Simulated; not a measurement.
Start from MoSe$_{2}$ (space group P6_3/mmc, No. 194; a = 3.305 Å, c = 13.096 Å; layered, stacked along the Cartesian z axis).

The values are results of r2SCAN+rVV10, no spin-orbit coupling, not measurements.

Before the change:

| Quantity | Value |
|---|---|
| Gap between the host's bands | 0.99 eV |
| Gap character | indirect, Γ → k = (0.188, 0.188, 0) in the run's primitive reciprocal basis |

The change: hole doping at 5.0×10^21 cm⁻³ (0.620 per cell), with a uniform compensating background at fixed cell and a 300 K Fermi–Dirac width.

Question: How does this affect the Fermi level from band edge, gap between the host's bands and gap character?

Answer: The Fermi level relative to the doped band's edge (positive inside the band; to 0.05 eV) amounts to +0.65 eV; the gap between the host's bands goes up by 0.025 eV (0.99 eV → 1.01 eV); the gap character is still indirect, Γ → k = (0.188, 0.188, 0) in the run's primitive reciprocal basis.

Carriers are added with a uniform compensating background; total energy and stress of such cells depend on the potential's zero and are not compared; many-body gap narrowing is missing at this level. No phonon test of stability was made.
